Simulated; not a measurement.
A periodic model of amorphous Ti20Al18C12:

```yaml
crystal:
  lattice:
    - [8.82461, 0.06260, -0.19768]
    - [0.06260, 9.17302, 0.18463]
    - [-0.19768, 0.18463, 8.71214]
  atoms:
    - { symbol: Ti, position: [0.17295, 0.09828, 0.80663] }
    - { symbol: Ti, position: [0.90219, 0.20765, 0.30188] }
    - { symbol: Ti, position: [0.36559, 0.59090, 0.50305] }
    - { symbol: Ti, position: [0.79986, 0.65056, 0.29866] }
    - { symbol: Ti, position: [0.37816, 0.26497, 0.03987] }
    - { symbol: Ti, position: [0.23702, 0.54365, 0.91414] }
    - { symbol: Ti, position: [0.60468, 0.42703, 0.81789] }
    - { symbol: Ti, position: [0.72562, 0.66359, 0.61367] }
    - { symbol: Ti, position: [0.72564, 0.14450, 0.96172] }
    - { symbol: Ti, position: [0.86149, 0.20441, 0.67038] }
    - { symbol: Ti, position: [0.54245, 0.50368, 0.17170] }
    - { symbol: Ti, position: [0.24599, 0.35665, 0.68720] }
    - { symbol: Ti, position: [0.14306, 0.13409, 0.48260] }
    - { symbol: Ti, position: [0.10751, 0.46412, 0.23808] }
    - { symbol: Ti, position: [0.87137, 0.94078, 0.48733] }
    - { symbol: Ti, position: [0.67588, 0.38854, 0.45669] }
    - { symbol: Ti, position: [0.92225, 0.91424, 0.84112] }
    - { symbol: Ti, position: [0.34330, 0.71720, 0.17188] }
    - { symbol: Ti, position: [0.98221, 0.47906, 0.52491] }
    - { symbol: Ti, position: [0.11519, 0.01984, 0.10638] }
    - { symbol: Al, position: [0.71884, 0.70162, 0.96856] }
    - { symbol: Al, position: [0.81582, 0.92952, 0.16506] }
    - { symbol: Al, position: [0.64868, 0.94418, 0.70183] }
    - { symbol: Al, position: [0.08798, 0.74421, 0.65604] }
    - { symbol: Al, position: [0.81193, 0.42648, 0.08466] }
    - { symbol: Al, position: [0.61038, 0.16260, 0.24878] }
    - { symbol: Al, position: [0.37190, 0.32138, 0.35449] }
    - { symbol: Al, position: [0.46065, 0.97289, 0.01391] }
    - { symbol: Al, position: [0.10591, 0.78946, 0.34955] }
    - { symbol: Al, position: [0.06085, 0.29822, 0.98353] }
    - { symbol: Al, position: [0.57936, 0.84212, 0.37980] }
    - { symbol: Al, position: [0.47634, 0.16454, 0.73856] }
    - { symbol: Al, position: [0.46744, 0.70905, 0.81002] }
    - { symbol: Al, position: [0.92460, 0.52463, 0.82581] }
    - { symbol: Al, position: [0.35151, 0.91812, 0.60062] }
    - { symbol: Al, position: [0.22522, 0.83218, 0.90790] }
    - { symbol: Al, position: [0.35779, 0.01896, 0.29831] }
    - { symbol: Al, position: [0.01940, 0.71801, 0.07312] }
    - { symbol: C, position: [0.74272, 0.15761, 0.45856] }
    - { symbol: C, position: [0.78841, 0.43377, 0.65928] }
    - { symbol: C, position: [0.93136, 0.70727, 0.48843] }
    - { symbol: C, position: [0.61135, 0.32125, 0.05426] }
    - { symbol: C, position: [0.86622, 0.43355, 0.31317] }
    - { symbol: C, position: [0.95927, 0.12127, 0.91236] }
    - { symbol: C, position: [0.00697, 0.00365, 0.30777] }
    - { symbol: C, position: [0.32086, 0.47344, 0.14120] }
    - { symbol: C, position: [0.39649, 0.51790, 0.73609] }
    - { symbol: C, position: [0.03340, 0.99882, 0.64515] }
    - { symbol: C, position: [0.19778, 0.40226, 0.45969] }
    - { symbol: C, position: [0.58407, 0.61781, 0.40012] }
```

Computed with PBE, scalar-relativistic without spin-orbit coupling (plane waves to 420 eV, PAW). Neutral PBE cell, which sets geometry, pressure and energy: sampling: a 2×2×2 Γ-centred mesh; Fermi-Dirac width 0.1 eV; no spin polarisation.

Preparation: random packing, a CHGNet melt and quench, and a DFT relaxation. The hot cell was widened where its pressure passed 15 GPa and was brought back towards the set density. It is the lowest in DFT energy of 2 quenches. It is a model cell: composition and starting density were chosen by hand, and all elements were melted together. No dispersion term was used. Its density started from a set value of 3.76 and ended at 3.74 g/cm³. The quench (nominally 300 K/ps over its main leg) was far faster than any real one, so the model tends to hold more defects than a real film. A cell of this size samples the disorder only roughly. Volume and shape were free in the relaxation.

Q: Is there a gap between filled and empty levels?

A: 
```yaml
Largest force and stress component on a 2×2×2 Γ-centred mesh (the relaxation ran on one k-point at (1/4, 1/4, 1/4)): 0.32 eV/Å and 0.2 GPa
Gap on a 2×2×2 Γ-centred mesh (PBE): none (the bands overlap, as in a metal)
```

Bonds are counted up to Ti-Ti 3.86 Å, Ti-Al 3.42 Å, Ti-C 2.66 Å, Al-Al 3.00 Å, Al-C 2.44 Å, C-C 1.82 Å.
